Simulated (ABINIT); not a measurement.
**ABINIT run on NaCa3 (I4/mmm, 4 atoms in the cell): self-consistent single point**

Method of the run: LDA (PW92), norm-conserving pseudopotentials (PseudoDojo nc-sr-04 LDA standard) (plane waves; ABINIT).

The input file:

```
# NaCa3, PseudoDojo nc-sr-04 LDA standard
pp_dirpath "./"
pseudos "Na.upf, Ca.upf"
acell 3*1.0 Angstrom
rprim
        -2.7553890000    2.7553890000    5.8261270000
         2.7553890000   -2.7553890000    5.8261270000
         2.7553890000    2.7553890000   -5.8261270000
natom 4
ntypat 2
znucl 11 20
typat 1 2 2 2
xcart
         0.0000000000    0.0000000000    0.0000000000
        -0.0000000000    5.2069305768    5.5048921986
         5.2069305768    0.0000000000    5.5048921986
        -0.0000000000   -0.0000000000   11.0097843973
ecut 44
occopt 6
tsmear 0.00367493
nband 27
kptopt 1
ngkpt 4 4 4
nshiftk 1
shiftk 0 0 0
nstep 50
tolvrs 1.0e-10
prtwf 0
prtden 0
```

Log, with long lists cut:

```
 Symmetries : space group I4/m m m (#139); Bravais tI (body-center tetrag.)

 -outvars: echo values of preprocessed input variables --------
            acell      1.8897261329E+00  1.8897261329E+00  1.8897261329E+00 Bohr
             ecut      4.40000000E+01 Hartree
              ixc       -1012
         kptrlatt        4    0    0      0    4    0      0    0    4
          kptrlen      4.16554448E+01
            natom           4
            nband          27
            ngfft          80      80      80
             nkpt          13
            nstep          50
             nsym          16
           ntypat           2
           occopt           6
            rprim     -2.7553890000E+00  2.7553890000E+00  5.8261270000E+00
                       2.7553890000E+00 -2.7553890000E+00  5.8261270000E+00
                       2.7553890000E+00  2.7553890000E+00 -5.8261270000E+00
          spgroup         139
           tolvrs      1.00000000E-10
           tsmear      3.67493000E-03 Hartree
            typat      1  2  2  2
             xred      0.0000000000E+00  0.0000000000E+00  0.0000000000E+00
                       7.5000000000E-01  2.5000000000E-01  5.0000000000E-01
                       2.5000000000E-01  7.5000000000E-01  5.0000000000E-01
                       5.0000000000E-01  5.0000000000E-01  0.0000000000E+00
            znucl       11.00000   20.00000

== DATASET  1 ==================================================================

 Real(R)+Recip(G) space primitive vectors, cartesian coordinates (Bohr,Bohr^-1):
 R(1)= -5.2069306  5.2069306 11.0097844  G(1)=  0.0000000  0.0960259  0.0454141
 R(2)=  5.2069306 -5.2069306 11.0097844  G(2)=  0.0960259  0.0000000  0.0454141
 R(3)=  5.2069306  5.2069306-11.0097844  G(3)=  0.0960259  0.0960259  0.0000000
 Unit cell volume ucvol=  1.1939947E+03 bohr^3
 Angles (23,13,12)=  1.33703260E+02  1.33703260E+02  6.75518580E+01 degrees

 getcut: wavevector=  0.0000  0.0000  0.0000  ngfft=  80  80  80
         ecut(hartree)=     44.000   => boxcut(ratio)=   2.02311

12 -1012 1 -1 1968                            pspcod,pspxc,lmax,lloc,mmax
     nproj     2     2     0

12 -1012 2 -1 1724                            pspcod,pspxc,lmax,lloc,mmax
     nproj     2     2     2

   1.82968804E+03                                ecore*ucvol(ha*bohr**3)

_setup2: Arith. and geom. avg. npw (full set) are   16644.797   16644.789

--- !BeginCycle
solver: {iscf: 7, nstep: 50, nline: 4, wfoptalg: 0, }
tolerances: {tolvrs: 1.00E-10, }
...

     iter   Etot(hartree)      deltaE(h)  residm     vres2
 ETOT  1  -161.50772467028    -1.615E+02 3.668E-01 2.988E+01
 ETOT  2  -161.61785586474    -1.101E-01 6.731E-03 8.643E+00
 ETOT  3  -161.61833508126    -4.792E-04 2.469E-03 1.408E+00
 ETOT  4  -161.61839446758    -5.939E-05 1.948E-03 6.089E-02
 ETOT  5  -161.61839995191    -5.484E-06 1.029E-03 2.003E-03
 ETOT  6  -161.61840040998    -4.581E-07 7.577E-04 1.240E-04
   [... 2 lines left out ...]
 ETOT  9  -161.61840048006    -1.355E-09 9.559E-04 2.635E-07
 ETOT 10  -161.61840048028    -2.248E-10 3.343E-04 4.602E-08
 ETOT 11  -161.61840048032    -3.647E-11 6.119E-04 1.549E-09
 ETOT 12  -161.61840048031     9.010E-12 2.733E-04 1.979E-10
 ETOT 13  -161.61840048032    -5.969E-12 3.240E-04 1.336E-11

 At SCF step   13       vres2   =  1.34E-11 < tolvrs=  1.00E-10 =>converged.

 Cartesian components of stress tensor (hartree/bohr^3)
  sigma(1 1)=  6.91450750E-05  sigma(3 2)=  0.00000000E+00
  sigma(2 2)=  6.91450750E-05  sigma(3 1)=  0.00000000E+00
  sigma(3 3)=  7.61379457E-05  sigma(2 1)=  0.00000000E+00

 ----iterations are completed or convergence reached----

 reduced coordinates (array xred) for    4 atoms
       0.000000000000      0.000000000000      0.000000000000
       0.750000000000      0.250000000000      0.500000000000
       0.250000000000      0.750000000000      0.500000000000
       0.500000000000      0.500000000000      0.000000000000
 cartesian forces (eV/Angstrom) at end:
    1     -0.00000000000000    -0.00000000000000    -0.00000000000000
    2     -0.00000000000000    -0.00000000000000    -0.00000000000000
    3      0.00000000000000     0.00000000000000     0.00000000000000
    4      0.00000000000000     0.00000000000000     0.00000000000000
 frms,max,avg= 7.1761869E-29 1.4217754E-28   0.000E+00  0.000E+00  0.000E+00 e/A
 length scales=  1.889726132886  1.889726132886  1.889726132886 bohr
              =  1.000000000000  1.000000000000  1.000000000000 angstroms
 Fermi (or HOMO) energy (hartree) =   0.09181   Average Vxc (hartree)=  -0.27497
 Eigenvalues (hartree) for nkpt=  13  k points:
 kpt#   1, nband= 27, wtk=  0.01563, kpt=  0.0000  0.0000  0.0000 (reduced coord)
  -1.81430   -1.45364   -1.45105   -1.45071   -0.80420   -0.80420   -0.80389   -0.76346
  -0.76346   -0.76305   -0.76132   -0.76132   -0.76054   -0.76009   -0.75880   -0.75880
  -0.04490    0.08317    0.09801    0.12020    0.12069    0.12069    0.12422    0.12531
   0.13249    0.13249    0.17459
      occupation numbers for kpt#   1
   2.00000    2.00000    2.00000    2.00000    2.00000    2.00000    2.00000    2.00000
   2.00000    2.00000    2.00000    2.00000    2.00000    2.00000    2.00000    2.00000
   2.00000    2.00440   -0.03834    0.00000    0.00000    0.00000    0.00000    0.00000
   0.00000    0.00000    0.00000
 prteigrs : prtvol=0 or 1, do not print more k-points.

--- !EnergyTerms
comment             : Components of total free energy in Hartree
kinetic             :  6.70118732163506E+01
hartree             :  5.13381763118901E+01
xc                  : -2.82007870358474E+01
Ewald energy        : -8.22423475521292E+01
psp_core            :  1.53240888893081E+00
local_psp           : -1.65736632925109E+02
non_local_psp       : -5.32088524929963E+00
internal            : -1.61618194345214E+02
'-kT*entropy'       : -2.06135101067036E-04
total_energy        : -1.61618400480315E+02
total_energy_eV     : -4.39786033430906E+03
band_energy         : -3.05517774601274E+01
...

-Cartesian components of stress tensor (GPa)         [Pressure= -2.1029E+00 GPa]
- sigma(1 1)=  2.03431800E+00  sigma(3 2)=  0.00000000E+00
- sigma(2 2)=  2.03431800E+00  sigma(3 1)=  0.00000000E+00
- sigma(3 3)=  2.24005532E+00  sigma(2 1)=  0.00000000E+00

 Calculation completed.
```

The run converged in 13 iterations.

The starting cell comes from a database of computed structures (which also holds hypothetical and non-ambient phases and stackings), without a prior relaxation at this level. Its lattice was rescaled by a random factor within 2.5 % of one.

Cost on one core of a shared machine: roughly 7 min.
